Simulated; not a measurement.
Band offset of GaAs/GaAs0.5P0.5 (001) on GaP by the potential line-up, from a (001) superlattice of 6 double layers of GaAs and 6 of GaAs0.5P0.5 (both in the zinc blende type), in-plane lattice that of GaP; the cell holds Ga48As36P12 (the alloy is one fixed pattern in a 16-atom cell, repeated, and so ordered). Offsets are the edge of GaAs0.5P0.5 less that of GaAs.

Methods: PBE (plane waves to 420 eV, PAW); HSE06 (plane waves to 420 eV, PAW). Geometries and values that name no level are of the first. Spin–orbit coupling is left out; PBE gaps are too small against experiment. Its k-point mesh 4×4×1, Fermi–Dirac width 0.01 eV. HSE06 ran on meshes of its own (5×5×4, 2×2×3); its edges and gaps are taken over the mesh and over extra points off it, mostly where PBE has its edges.

```json
[
 {"quantity (eV)": "valence edge over the bulk's mean potential (HSE06)", "GaAs": "1.722", "GaAs0.5P0.5": "2.334"},
 {"quantity (eV)": "conduction edge over the same (HSE06)", "GaAs": "2.943", "GaAs0.5P0.5": "4.117"}
]
```

In the superlattice the mean electrostatic potential energy in GaAs0.5P0.5 lies -0.876 eV against that in GaAs (PBE).

Question: Work out the offsets and the type of alignment.

Answer: Valence: 2.334 − (1.722) + (-0.876) = -0.264 eV. Conduction: 4.117 − (2.943) + (-0.876) = +0.298 eV. The junction is type I (straddling).
